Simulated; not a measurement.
Electronic density of states of amorphous Si21Ge3O47, density 2.49 g/cm³, on a 2×2×2 Γ-centred mesh with a Gaussian width of 0.1 eV; energies count from the Fermi level, whose place inside the gap is arbitrary. Cell and mesh are small, so fine structure isn't converged. All values below come from PBE, scalar-relativistic without spin-orbit coupling (plane waves to 420 eV, PAW). Sampling: a 2×2×2 Γ-centred mesh; Fermi-Dirac width 0.02 eV; no spin polarisation. The usual formal charges leave 2 electrons over, so the level spacing at the Fermi energy parts defect or band states and needn't be the band gap. At PBE the levels at the filled edge of the gap are localised (band-tail or defect states), and the nearest spread-out levels lie 4.4 eV apart at the zone centre.

Preparation: random packing, a CHGNet melt and quench, and a DFT relaxation. O atoms were pushed apart under 1.9 Å during the dynamics, to hinder bonds among them. The hot cell started wider than the set density and was brought back towards it in steps. It is the lowest in DFT energy of 2 quenches. It is a model cell: composition and starting density were chosen by hand, and all elements were melted together. No dispersion term was used. Its density started from a set value of 2.53 and ended at 2.49 g/cm³. The simulated quench (nominally 390 K/ps over its main leg) is rapid and tends to freeze in more defects than a deposited or slowly cooled glass has. One small periodic cell is one sample of the glass; other quenches scatter about these values. Volume and shape were free in the relaxation.

```csv
E - EF (eV),states/(eV atom)
-12.00,0.00
-11.90,0.00
-11.80,0.00
-11.70,0.03
-11.60,0.09
-11.50,0.12
-11.40,0.14
-11.30,0.20
-11.20,0.23
-11.10,0.22
-11.00,0.17
-10.90,0.17
-10.80,0.21
-10.70,0.21
-10.60,0.18
-10.50,0.17
-10.40,0.20
-10.30,0.19
-10.20,0.16
-10.10,0.19
-10.00,0.21
-9.90,0.19
-9.80,0.17
-9.70,0.18
-9.60,0.24
-9.50,0.20
-9.40,0.17
-9.30,0.19
-9.20,0.18
-9.10,0.17
-9.00,0.18
-8.90,0.21
-8.80,0.18
-8.70,0.18
-8.60,0.21
-8.50,0.22
-8.40,0.28
-8.30,0.31
-8.20,0.30
-8.10,0.38
-8.00,0.49
-7.90,0.55
-7.80,0.56
-7.70,0.57
-7.60,0.56
-7.50,0.56
-7.40,0.53
-7.30,0.33
-7.20,0.29
-7.10,0.29
-7.00,0.26
-6.90,0.36
-6.80,0.44
-6.70,0.46
-6.60,0.31
-6.50,0.19
-6.40,0.19
-6.30,0.16
-6.20,0.09
-6.10,0.18
-6.00,0.29
-5.90,0.33
-5.80,0.38
-5.70,0.48
-5.60,0.49
-5.50,0.44
-5.40,0.54
-5.30,0.66
-5.20,0.68
-5.10,0.68
-5.00,0.73
-4.90,0.78
-4.80,0.73
-4.70,0.62
-4.60,0.70
-4.50,0.84
-4.40,0.85
-4.30,0.84
-4.20,0.87
-4.10,0.81
-4.00,0.77
-3.90,0.83
-3.80,0.91
-3.70,0.89
-3.60,0.86
-3.50,0.89
-3.40,0.88
-3.30,0.87
-3.20,0.87
-3.10,0.75
-3.00,0.69
-2.90,0.73
-2.80,0.59
-2.70,0.43
-2.60,0.37
-2.50,0.34
-2.40,0.31
-2.30,0.22
-2.20,0.13
-2.10,0.04
-2.00,0.09
-1.90,0.14
-1.80,0.04
-1.70,0.00
-1.60,0.00
-1.50,0.00
-1.40,0.00
-1.30,0.00
-1.20,0.00
-1.10,0.00
-1.00,0.00
-0.90,0.00
-0.80,0.00
-0.70,0.00
-0.60,0.00
-0.50,0.00
-0.40,0.00
-0.30,0.00
-0.20,0.00
-0.10,0.00
0.00,0.00
0.10,0.00
0.20,0.00
0.30,0.00
0.40,0.00
0.50,0.00
0.60,0.00
0.70,0.00
0.80,0.00
0.90,0.00
1.00,0.00
1.10,0.00
1.20,0.00
1.30,0.00
1.40,0.00
1.50,0.00
1.60,0.00
1.70,0.00
1.80,0.02
1.90,0.09
2.00,0.12
2.10,0.04
2.20,0.00
2.30,0.02
2.40,0.11
2.50,0.18
2.60,0.16
2.70,0.08
2.80,0.01
2.90,0.00
3.00,0.00
3.10,0.00
3.20,0.00
3.30,0.02
3.40,0.05
3.50,0.06
3.60,0.06
3.70,0.07
3.80,0.10
3.90,0.11
4.00,0.14
4.10,0.13
4.20,0.13
4.30,0.16
4.40,0.13
4.50,0.15
4.60,0.14
4.70,0.13
4.80,0.20
4.90,0.23
5.00,0.23
5.10,0.28
5.20,0.26
5.30,0.22
5.40,0.21
5.50,0.19
5.60,0.25
5.70,0.33
5.80,0.37
5.90,0.39
6.00,0.41
6.10,0.47
6.20,0.52
6.30,0.47
6.40,0.49
```

The level spacing at the Fermi energy on this mesh is 3.80 eV; the broadening fills part of it in the curve.
